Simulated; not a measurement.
Effect of biaxial strain −0.27 %, plane normal [110], relaxed out of plane on MgS

Start from MgS in the rock salt structure (space group Fm-3m, No. 225; a = 5.230 Å). Axes: x, y, z lie along the cube axes.

It is then changed as follows: biaxial strain −0.27 %, plane normal [110], relaxed out of plane (Cartesian); in-plane vectors clamped, the third vector and the atoms free.

Level of theory: PBE/PAW, no spin-orbit coupling. Settings: 11×11×11 k-points, 0.05 eV Fermi–Dirac smearing.

```csv
quantity,base,changed,shift
space group,Fm-3m (No. 225),Immm (No. 71),–
shortest interatomic distance,2.615 Å,2.608 Å,-0.007 Å
energy relative to the base (free energy F),0 meV/atom,+0.1 meV/atom,+0.1 meV/atom
"pressure (mean of the normal stresses, compression positive)",0.00 GPa,0.30 GPa,+0.293 GPa
band gap,2.76 eV,2.74 eV,-0.02 eV
gap character,–,"indirect, Γ → X",–
smallest direct gap,3.60 eV,3.61 eV,+0.01 eV
"valence-band top at Γ (three highest levels, from the VBM)","0.00, 0.00, 0.00 eV","0.00, -0.03, -0.04 eV",–
out-of-plane strain,–,+0.15 %,–
```

Final structure (turned so that z lies along the plane normal):

```
MgS
1.0
    3.68794     0.00000     0.00000
    0.00000     5.21553     0.00000
    1.84397     2.60777     1.85171
S Mg
1 1
Direct
  0.00000   0.00000   0.00000
  0.00000   0.50000   0.00000
```

No phonon test of stability was made. Labels are those of the standard path for the cell's own space group.
